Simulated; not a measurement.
SiGe (P6₃mc, No. 186, 4 atoms in the cell; start mp-978534), treated with r²SCAN (plane waves, PAW).

Settings: plane-wave cutoff 600 eV, 12×12×6 k mesh (along the axes of the cell as run), finite displacements, scalar-relativistic PAW data made under PBE.

Cell (relaxed at this level):

```cif
data_Ge2Si2
_chemical_formula_sum 'Si2 Ge2'
_space_group_name_H-M_alt 'P 1'
_space_group_IT_number 1
_cell_length_a 3.90403
_cell_length_b 3.90403
_cell_length_c 6.45515
_cell_angle_alpha 90.000
_cell_angle_beta 90.000
_cell_angle_gamma 120.000
loop_
_space_group_symop_operation_xyz
  'x, y, z'
loop_
_atom_site_label
_atom_site_type_symbol
_atom_site_fract_x
_atom_site_fract_y
_atom_site_fract_z
_atom_site_occupancy
Si1 Si 0.66667 0.33333 0.87446 1
Si2 Si 0.33333 0.66667 0.37446 1
Ge1 Ge 0.66667 0.33333 0.50054 1
Ge2 Ge 0.33333 0.66667 0.00054 1
```

### Question
Estimate the high-frequency dielectric constant (mean over three axes) and dielectric constant ε0 (ions relaxed) (mean over three axes) that the calculation returns.

### Answer

* **high-frequency dielectric constant (mean over three axes)**: 12.6
* **dielectric constant ε0 (ions relaxed) (mean over three axes)**: 12.6

Note: the relaxation could not lower the start's symmetry, but the phonons computed at Γ, M and A show no imaginary mode, so the cell is stable against small distortions at these wave vectors.

The result took very roughly 50 core-minutes.

A start named mp-… is a Materials Project structure, which need not be a measured phase.
